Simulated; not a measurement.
Consider LiNbO3 in its high-temperature paraelectric structure, not the ferroelectric R3c ground state (space group R-3c, No. 167; a = 5.1823 Å, c = 13.6476 Å (hexagonal axes)).

Level of theory: Kohn–Sham DFT with the PBEsol functional, run with PAW and 420 eV plane waves, spin-orbit coupling left out.

For the base:

- Band gap = 2.55 eV
- Smallest direct gap = 2.65 eV

Perturbation: a hydrostatic pressure of 3 GPa.

**Question.** What happens to the band gap?

**Answer.** The band gap grows by 0.06 eV, from 2.55 eV to 2.61 eV.

**Question.** Predict the new smallest direct gap.

**Answer.** The smallest direct gap increases by 0.032 eV to 2.69 eV.

Load acts through the strain it causes; cell and atoms are relaxed under it. Symmetry holds the cell in the paraelectric structure, which is unstable towards the polar R3c phase at low temperature.
